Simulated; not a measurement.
A structure of Be 3C with extrinsic stacking, 10 layers (in a parent form that need not be the stable one) off equilibrium:

```xyz
10
Lattice="2.2337 0.0000 0.0000 -1.1169 1.9345 0.0000 0.0000 0.0000 18.2383" Properties=species:S:1:pos:R:3 pbc="T T T"
Be     0.0000     0.0000     0.0000
Be     0.0000     1.2896     1.8238
Be     0.0000     2.5793     3.6477
Be     0.0000     0.0000     5.4715
Be     0.0000     1.2896     7.2953
Be     0.0000     2.5793     9.1191
Be     0.0000     0.0000    10.9430
Be     0.0000     1.2896    12.7668
Be     0.0000     2.5793    14.5906
Be     0.0000     1.2896    16.4145
```

Calculation: PBE (plane waves to 420 eV, PAW). Scalar-relativistic, without spin–orbit coupling. Its k-point mesh 27×27×5, Fermi–Dirac width 0.1 eV.

Q: What forces act on the atoms (eV/Å, in the order given), and what is the pressure?

A: 
```json
[
 {"atom": "Be1", "Fx": "0.000", "Fy": "0.000", "Fz": "-0.017"},
 {"atom": "Be2", "Fx": "0.000", "Fy": "0.000", "Fz": "-0.135"},
 {"atom": "Be3", "Fx": "0.000", "Fy": "0.000", "Fz": "-0.018"},
 {"atom": "Be4", "Fx": "0.000", "Fy": "0.000", "Fz": "-0.002"},
 {"atom": "Be5", "Fx": "0.000", "Fy": "0.000", "Fz": "0.000"},
 {"atom": "Be6", "Fx": "0.000", "Fy": "0.000", "Fz": "0.002"},
 {"atom": "Be7", "Fx": "0.000", "Fy": "0.000", "Fz": "0.018"},
 {"atom": "Be8", "Fx": "0.000", "Fy": "0.000", "Fz": "0.135"},
 {"atom": "Be9", "Fx": "0.000", "Fy": "0.000", "Fz": "0.017"},
 {"atom": "Be10", "Fx": "0.000", "Fy": "0.000", "Fz": "0.000"}
]
```

Pressure: -0.05 GPa.
